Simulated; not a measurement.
KTaO3 under load (space group Pm-3m), the program with PBEsol with spin-orbit coupling, rigid bands. Condition of this run: hydrostatic pressure 10 GPa (the target of the relaxation). Band gap 2.09 eV, N_c = 1.56e19 cm⁻³ and N_v = 3.99e20 cm⁻³ at 300 K, conductivity masses of 0.436 mₑ (electrons) and 1.98 mₑ (holes). Take k_BT = 0.02585 eV.

### Question
Find the intrinsic carrier density and the intrinsic Fermi level.

### Answer
n_i = √(N_c N_v) exp(−E_g/2k_BT) = 7.89e19 × exp(−40.42) = 2.2e2 cm⁻³. The level lies (k_BT/2) ln(N_v/N_c) = 42 meV from mid-gap (positive towards the conduction band). Each 0.1 eV added to the gap lowers n_i by a factor of 6.9.

### Question
A film of it is 3 nm thick. Estimate the confinement energies in an infinite well.

### Answer
ħ²π²/(2m t²) = 0.376 eV·nm²/(m/mₑ × t²) gives 95.8 meV for electrons and 21.1 meV for holes, so the gap would widen to about 2.21 eV. Finite barriers and nonparabolic bands lower this, and with several valleys or bands the heaviest mass along the normal sets the lowest level, not this average.

### Question
What thermal injection velocity √(2k_BT/πm) limits a ballistic channel?

### Answer
8.15e6 cm/s for electrons and 3.82e6 cm/s for holes, a ratio of √(m_h/m_e) = 2.13, for dilute carriers.

Rigid bands with the computed gap; masses take one relaxation time for all states.
